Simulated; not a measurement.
GaN (P6_3mc), the program with PBE with spin-orbit coupling, rigid bands: Condition of this run: biaxial stress in the c plane of 4 GPa (compression positive) (the target of the relaxation). band gap 1.97 eV, N_c = 1.99e18 cm⁻³ and N_v = 7.78e19 cm⁻³ at 300 K, conductivity masses along y (a = (3.15, 0.00, 0.00) Å; b = (-1.58, 2.73, 0.00) Å; c = (0.00, 0.00, 5.21) Å) of 0.197 mₑ (electrons) and 1.22 mₑ (holes). Take k_BT = 0.02585 eV.

### Question
Find the intrinsic carrier density and the intrinsic Fermi level.

### Answer
n_i = √(N_c N_v) exp(−E_g/2k_BT) = 1.24e19 × exp(−38.10) = 3.5e2 cm⁻³. The level lies (k_BT/2) ln(N_v/N_c) = 47 meV from mid-gap (positive towards the conduction band). Each 0.1 eV added to the gap lowers n_i by a factor of 6.9.

### Question
What thermal injection velocity √(2k_BT/πm) limits a ballistic channel along the direction named?

### Answer
1.21e7 cm/s for electrons and 4.87e6 cm/s for holes, a ratio of √(m_h/m_e) = 2.49, for dilute carriers.

Rigid, parabolic bands with the computed gap; masses take one relaxation time for all states. Geometry: cell and atoms relaxed with PBEsol.
